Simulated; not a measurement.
Consider BaTiO₃ (space group Amm2, No. 38).

```
CELL_PARAMETERS angstrom
      3.96407     0.00000     0.00000
      0.00000     2.85795     2.87403
      0.00000    -2.85795     2.87403
ATOMIC_POSITIONS crystal
  Ba 0.00000 0.00499 0.00499
  Ti 0.50000 0.52050 0.52050
  O  0.50000 0.97681 0.49063
  O  0.50000 0.49063 0.97681
  O  0.00000 0.48697 0.48697
```

Cartesian axes are those of the cell as printed.

All numbers come from r2SCAN, PAW, 500 eV (spin-orbit coupling left out), earlier PAW set.

Before the change:

Pressure: 0.0 kbar
Hole mass: 0.91 mₑ along x, 1.6 mₑ along y, 2.4 mₑ along z (at T)

The change: the cell is compressed by 2.56 % along x with no lateral relaxation, atoms relaxed at fixed cell.

### Question
Estimate the effect on the largest internal atomic displacement, pressure, hole mass and energy relative to the base.

### Answer
The largest internal atomic displacement comes out as 0.018 Å; the pressure (mean of the normal stresses, compression positive) goes from zero to 47.0 kbar; the hole mass changes from 0.91 mₑ along x, 1.6 mₑ along y, 2.4 mₑ along z (at T) to 0.86 mₑ along x, 1.7 mₑ along y, 2.0 mₑ along z (at T); the energy rises by 8.5 meV/atom.

The levels and masses belong to the bands next to the band gap. The compressed cell carries an imposed strain; the base cell is relaxed. Effective masses come from finite differences of ±0.01 Å⁻¹. Stability against distortions was not tested. All final runs are without spin polarisation. This is not the structure that BaTiO3 has at room temperature and ambient pressure.
